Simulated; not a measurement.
## Cost against accuracy: scf.convergence.dr2_threshold for the (001) slab of AlCr2C (cut from a parent of space group no. 194; 8 atoms in the cell)

Cell: a = 2.8251 Å, b = 2.8251 Å, c = 21.5295 Å, α = 90.00°, β = 90.00°, γ = 120.00°.

Method: PBE (plane waves, PAW).

Base settings: kpoints.mp_grid.grid = 9 9 1; hamiltonian.xc = pbe; hamiltonian.pseudopotentials = {kind: paw} (the program's default PAW files); scf.occupations.method = cold; scf.occupations.width = 0.136 eV; efield.axis = 3; efield.dipole_correction = true.

Misses are taken against the tightest run, 1e-12 eV, which need not be fully converged itself. The energy is the free energy per atom.

The count of work is k-points × plane waves × bands × iterations; it is no time, and leaves out set-up, grids and terms that scale otherwise. 

The starting cell comes from a database of computed structures (which also holds hypothetical and non-ambient phases and stackings), without a prior relaxation at this level. The slab is cut from that crystal, and its faces are unrelaxed. Its atoms were displaced at random. Spin polarisation is off. In the base run, forces exceed 1 eV/Å.

| scf.convergence.dr2_threshold | energy less reference (meV/atom) | count of work / reference |
|---|---|---|
| 0.1 eV | 8.25 | 0.38 |
| 0.01 eV | 0.64 | 0.43 |
| 0.001 eV | 0.02 | 0.48 |
| 0.0001 eV | 0.00 | 0.57 |
| 1e-05 eV | 0.00 | 0.62 |
| 1e-06 eV | 0.00 | 0.71 |
| 1e-08 eV | 0.00 | 0.71 |
| 1e-10 eV | 0.00 | 0.86 |
| 1e-12 eV | 0.00 | 1.0 |

Coarsest setting among those run that, with all tighter ones, holds the energy within 5 meV/atom of the reference: 0.01 eV, off by 0.64 meV/atom; it needs 0.43 of the reference's count of work.

The step from 0.1 eV to 1e-10 eV: it takes the miss in the energy from 8.2 to 0.00 meV/atom, for 2.2 times the count of work.

Keys are those of the program.
